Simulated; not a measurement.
We consider cubic perovskite RbZnF₃, described by PBE0 (plane waves, PAW).

Numerical settings: plane-wave cutoff 460 eV, 6×6×6 k mesh, Fermi–Dirac smearing 0.01 eV, scalar-relativistic PAW data made under PBE.

Response to compression and expansion:

| V (Å³/atom) | P (GPa) | direct gap at Γ (eV) | smallest gap on the k mesh (eV) |
|---|---|---|---|
| 13.408 | 4.60 | 8.714 | 7.231 |
| 13.760 | 2.22 | 8.489 | 7.126 |
| 14.113 | 0.16 | 8.276 | 7.024 |
| 14.393 | -1.28 | 8.113 | 6.945 |
| 14.819 | -3.18 | 7.878 | 6.828 |

The fundamental gap (7.02 eV at the equilibrium volume, on the SCF mesh) lies elsewhere than Γ–Γ.

Spin–orbit coupling is not included.
